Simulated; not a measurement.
The parent structure is a 9-atom supercell of PtSe2 in the CdI2 type structure (space group P-3m1, No. 164; a = 3.739 Å, c = 4.630 Å; layered) at its relaxed geometry.

Computed with plane-wave PAW DFT at the PBEsol-D3(BJ) level (unnamed code 420 eV), no spin-orbit coupling.

For the base:

| Item | Value |
|---|---|
| Mean distance from the defect site to its nearest host atoms | 2.50 Å |
| Pressure | 0.0 GPa |

Now apply this change: one Pt atom is removed, atoms relaxed at fixed cell, starting from a slightly rattled geometry.

Q: Predict the new mean distance from the defect site to its nearest host atoms.

A: The mean distance from the defect site to its nearest host atoms rises by 0.08 Å, from 2.50 Å to 2.58 Å.

Q: Estimate the effect on the largest displacement of a host atom from its site in the perfect cell.

A: The largest displacement of a host atom from its site in the perfect cell comes out as 0.28 Å.

Q: Estimate the effect on the pressure.

A: The pressure goes from zero to -1.8 GPa.

The cell is small, so the values are those of an ordered compound at a high defect concentration; dilute-limit values will differ. The final runs are not spin-polarised. The defect cell is not spin-polarised.
